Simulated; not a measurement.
Take ZnS in the zinc blende structure (space group F-43m, No. 216) as the base.

```
ZnS
1.0
    0.00000     2.64841     2.64841
    2.64841     0.00000     2.64841
    2.64841     2.64841     0.00000
Zn S
1 1
Direct
  0.00000   0.00000   0.00000
  0.75000   0.75000   0.75000
```

The values are results of LDA (PAW; 420 eV plane waves; without spin-orbit coupling), not measurements.

Strains are applied to the cell and any free atomic positions relax.

One change was made to it. Results:

The energy rises by 37 meV/atom; the hole mass (degenerate bands, along [100]) changes from 0.18, 0.63, 0.63 mₑ (at Γ) to 0.16, 0.77, 0.77 mₑ (at Γ); the valley order (the lowest conduction-band minima on the path, energy above the VBM, named in the base's zone) becomes Γ 1.73 eV; L along ⟨111⟩ 3.03 eV; X along ⟨100⟩ 3.25 eV (base: Γ 2.13 eV; X along ⟨100⟩ 3.05 eV; L along ⟨111⟩ 3.20 eV); the pressure falls by 6.29 GPa (-0.01 GPa → -6.30 GPa).

### Question
Which change produced these results?
A) isotropic strain −0.50 %
B) isotropic strain +2.00 %
C) isotropic strain +3.00 %
D) isotropic strain +2.50 %

### Answer
C, isotropic strain +3.00 %. For comparison, the valley order in the other runs: isotropic strain −0.50 % gives Γ 2.19 eV; X along ⟨100⟩ 3.02 eV; L along ⟨111⟩ 3.23 eV; isotropic strain +2.50 % gives Γ 1.80 eV; L along ⟨111⟩ 3.06 eV; X along ⟨100⟩ 3.22 eV; isotropic strain +2.00 % gives Γ 1.86 eV; L along ⟨111⟩ 3.09 eV; X along ⟨100⟩ 3.18 eV.

Masses are band curvatures over ±0.01 Å⁻¹ around the edge. Stability against distortions was not tested.
